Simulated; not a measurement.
## Response to strain in LaAlO3

Start from LaAlO3 (space group R-3c, No. 167; a = 5.413 Å, c = 13.193 Å (hexagonal axes)).

Strains are applied to the cell and any free atomic positions relax.

Computed with plane-wave PAW DFT at the PBE level (unnamed code 420 eV), without spin-orbit coupling.

Computed cases, in order: isotropic strain −3.97 %; the unstrained base; isotropic strain +0.34 %; isotropic strain +1.09 %.

Between which two neighbouring cases does the gap turn between direct and indirect?

Between isotropic strain −3.97 % (3.79 eV, direct at Γ) and the unstrained base (4.02 eV, indirect, F → Γ). The whole series: isotropic strain −3.97 %: 3.79 eV, direct at Γ; the unstrained base: 4.02 eV, indirect, F → Γ; isotropic strain +0.34 %: 4.04 eV, indirect, F → Γ; isotropic strain +1.09 %: 4.05 eV, indirect, F → Γ.

Stability against distortions was not tested.
